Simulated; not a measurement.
Take Ge in the diamond structure (space group Fd-3m, No. 227; a = 5.762 Å) as the base. Axes: x, y, z lie along the cube axes.

Structures relaxed with PBE (PAW, without spin-orbit coupling).

Base:

Simulated powder pattern, Co Kα, λ = 1.79026 Å (kinematic, ideal powder, no thermal factors, no anomalous dispersion; the 8 strongest lines at most, above 2 %, up to 2θ = 90°):

```tsv
2θ (°)	I/Imax (%)	hkl
31.22	100	(111)
52.13	73	(220)
62.03	44	(311)
76.84	12	(400)
85.25	19	(331)
```

After one change:

Simulated powder pattern, Co Kα, λ = 1.79026 Å (kinematic, ideal powder, no thermal factors, no anomalous dispersion; the 8 strongest lines at most, above 2 %, up to 2θ = 90°):

| 2θ (°) | I/Imax (%) |
|---|---|
| 31.02 | 100 |
| 51.31 | 25 |
| 52.03 | 48 |
| 61.18 | 30 |
| 62.46 | 14 |
| 75.51 | 8.2 |
| 83.84 | 6.3 |
| 84.98 | 12 |

**Question.** What was done to the base?
A. biaxial strain +1.50 %, plane normal [001], relaxed out of plane
B. biaxial strain −2.00 %, plane normal [001], relaxed out of plane
C. biaxial strain +2.00 %, plane normal [001], relaxed out of plane
D. biaxial strain −1.50 %, plane normal [001], relaxed out of plane

**Answer.** A, biaxial strain +1.50 %, plane normal [001], relaxed out of plane. Its volume per atom is 24.37 Å³ against 23.91 Å³, and its space group is I4_1/amd (No. 141).

Whether these cells are dynamically stable was not tested.
